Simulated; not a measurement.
# GaN: response to strain

The parent structure is GaN in the zinc blende structure (space group F-43m, No. 216).

```yaml
crystal:
  lattice:
    - [0.00000, 2.27425, 2.27425]
    - [2.27425, 0.00000, 2.27425]
    - [2.27425, 2.27425, 0.00000]
  atoms:
    - { symbol: Ga, position: [0.00000, 0.00000, 0.00000] }
    - { symbol: N, position: [0.25000, 0.25000, 0.25000] }
```

Cartesian axes are those of the cell as printed.

Strains are applied to the cell and any free atomic positions relax.

Method: plane-wave PAW DFT at the PBE level (unnamed code 420 eV), without spin-orbit coupling.

Candidates:
(a) tensor shear ε_xy = +1.71 %
(b) tensor shear ε_xy = +0.29 %
(c) tensor shear ε_xy = +0.86 %

Before the change:

The band gap comes out as 1.54 eV.

Task: Order them by band gap, lowest first.

Result: (a) tensor shear ε_xy = +1.71 % (1.41 eV), (c) tensor shear ε_xy = +0.86 % (1.48 eV), (b) tensor shear ε_xy = +0.29 % (1.52 eV)

Whether these cells are dynamically stable was not tested. This is not the structure that GaN has at room temperature and ambient pressure.
